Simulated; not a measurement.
A structure of (Ta,W)N alloy cell Ta7WN8 (rock salt start) off equilibrium:

```xyz
16
Lattice="0.0000 4.4221 4.4221 4.4221 0.0000 4.4221 4.4221 4.4221 0.0000" Properties=species:S:1:pos:R:3 pbc="T T T"
Ta     0.0000     0.0000     0.0000
Ta     2.2110     2.2110     0.0000
W      2.2110     0.0000     2.2110
Ta     4.4221     2.2110     2.2110
Ta     0.0000     2.2110     2.2110
Ta     2.2110     4.4220     2.2110
Ta     2.2110     2.2110     4.4220
Ta     4.4220     4.4220     4.4220
N      2.2110     2.2646     2.2110
N      4.3685     4.4220     2.2110
N      4.4221     2.2110     4.4220
N      6.6331     4.4221     4.4756
N      2.2110     4.4220     4.3685
N      4.4220     6.6331     4.4220
N      4.4756     4.4221     6.6331
N      6.6331     6.5795     6.6331
```

All values below come from PBE (plane waves to 420 eV, PAW). Spin–orbit coupling is left out; the runs are not spin-polarised. Its k-point mesh 5×5×5, Fermi–Dirac width 0.05 eV.

Q: What forces act on the atoms (eV/Å, in the order given), and what is the pressure?

A: 
```tsv
atom	Fx	Fy	Fz
Ta1	0.000	0.000	0.000
Ta2	0.000	0.000	0.000
W3	0.000	0.000	0.000
Ta4	0.000	0.000	0.000
Ta5	0.000	0.000	0.000
Ta6	0.000	0.000	0.000
Ta7	0.000	0.000	0.000
Ta8	0.000	0.000	0.000
N9	0.000	-0.695	0.000
N10	0.695	0.000	0.000
N11	0.000	0.000	0.000
N12	0.000	0.000	-0.695
N13	0.000	0.000	0.695
N14	0.000	0.000	0.000
N15	-0.695	0.000	0.000
N16	0.000	0.695	0.000
```

Pressure: -2.48 GPa.
